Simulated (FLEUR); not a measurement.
# Short convergence ladders for a (001) slab of Re (cut from a parent of space group no. 194; 4 atoms in the cell)

```
CELL_PARAMETERS angstrom
      2.74620     0.00000     0.00000
     -1.37310     2.37828     0.00000
      0.00000     0.00000    20.65661
ATOMIC_POSITIONS crystal
  Re 0.66667 0.33333 0.44629
  Re 0.33333 0.66667 0.33887
  Re 0.66667 0.33333 0.66112
  Re 0.33333 0.66667 0.55371
```

Base method: PBE, all-electron FLAPW (FLEUR, film geometry), scalar-relativistic valence in FLEUR.

Base settings: Kmax = 4.3 1/bohr; GmaxXC = 17.2 1/bohr; xcFunctional = pbe; jspins = 1; l_soc = F; mode = hist; fermiSmearingEnergy = 0.00367493 Htr; mesh (inpgen div1-3) = 6 6 1; inpgen gamma flag = true; Gmax = 17.2 1/bohr.

**The k-point mesh**

Moved along: kpt_gamma.

Only quantities that move along the ladder and can be compared are tabulated.

```tsv
kpt_div	free energy less the last step's (meV/atom)	largest difference of a force vector from the last step's (eV/Å)
3 3 1	243.58	0.579
5 5 1	25.11	0.145
6 6 1	14.92	0.173
9 9 1	-0.53	0.082
12 12 1	-3.03	0.017
14 14 1	0.00	0.000
```

Coarsest kpt_div that holds the forces within 0.02 eV/Å: not settled: the last two steps still differ by 0.017 eV/Å, over half the tolerance, so the ladder does not show it.

Coarsest kpt_div that holds the free energy within 5 meV/atom: not settled: the last two steps still differ by 3.0 meV/atom, over half the tolerance, so the ladder does not show it.

**The setting dVac**

Moved along: dTilda.

The mesh stays at the base's, so the ladder's end is converged at best in this setting alone.

Only quantities that move along the ladder and can be compared are tabulated.

```csv
dVac,free energy less the last step's (meV/atom),largest difference of a force vector from the last step's (eV/Å)
18.18 bohr,2.38,0.039
18.68 bohr,0.82,0.015
19.18 bohr,0.08,0.004
20.68 bohr,-0.28,0.001
23.68 bohr,0.00,0.000
```

Coarsest dVac that holds the forces within 0.005 eV/Å of the last step, with all finer ones: 19.18 bohr; the step before is off by 0.015 eV/Å.

Coarsest dVac that holds the free energy within 1 meV/atom of the last step, with all finer ones: 18.68 bohr; the step before is off by 2.4 meV/atom.

On the base run: the starting cell has typed, rounded lattice constants, without a prior relaxation at this level. The slab is cut from that crystal, and its faces are unrelaxed. Its lattice was rescaled by up to half a per cent. Spin polarisation is off. Values depend on the basis (sphere radii, cutoffs, local orbitals), which need not be converged. In the base run, forces exceed 1 eV/Å.
